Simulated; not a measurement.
The parent structure is PbF2 in the fluorite structure (space group Fm-3m, No. 225; a = 5.899 Å). Axes: x, y, z lie along the cube axes.

Structures relaxed with the program, PBEsol, PAW, cutoff 420 eV, no spin-orbit coupling.

Base:

Simulated powder pattern, Cu Kα1, λ = 1.54056 Å (kinematic, ideal powder, no thermal factors, no anomalous dispersion; the 10 strongest lines at most, above 2 %, up to 2θ = 90°):

| 2θ (°) | I/Imax (%) | hkl |
|---|---|---|
| 26.14 | 100 | (111) |
| 30.28 | 33 | (200) |
| 43.35 | 56 | (220) |
| 51.33 | 50 | (311) |
| 53.79 | 10 | (222) |
| 62.98 | 9.1 | (400) |
| 69.39 | 21 | (331) |
| 71.46 | 14 | (420) |
| 79.54 | 19 | (422) |
| 85.46 | 16 | (511) |

After one change:

Simulated powder pattern, Cu Kα1, λ = 1.54056 Å (kinematic, ideal powder, no thermal factors, no anomalous dispersion; the 10 strongest lines at most, above 2 %, up to 2θ = 90°):

| 2θ (°) | I/Imax (%) |
|---|---|
| 25.91 | 100 |
| 29.38 | 23 |
| 31.22 | 10 |
| 42.03 | 20 |
| 43.40 | 36 |
| 50.03 | 35 |
| 52.42 | 15 |
| 53.27 | 10 |
| 69.35 | 13 |
| 77.75 | 13 |

Name the change that was made.
A. biaxial strain −1.50 %, plane normal [001], relaxed out of plane
B. biaxial strain −0.50 %, plane normal [001], relaxed out of plane
C. biaxial strain +3.00 %, plane normal [001], relaxed out of plane
D. biaxial strain +1.00 %, plane normal [001], relaxed out of plane

C, biaxial strain +3.00 %, plane normal [001], relaxed out of plane. Its volume per atom is 17.61 Å³ against 17.10 Å³, and its space group is I4/mmm (No. 139).

Whether these cells are dynamically stable was not tested.
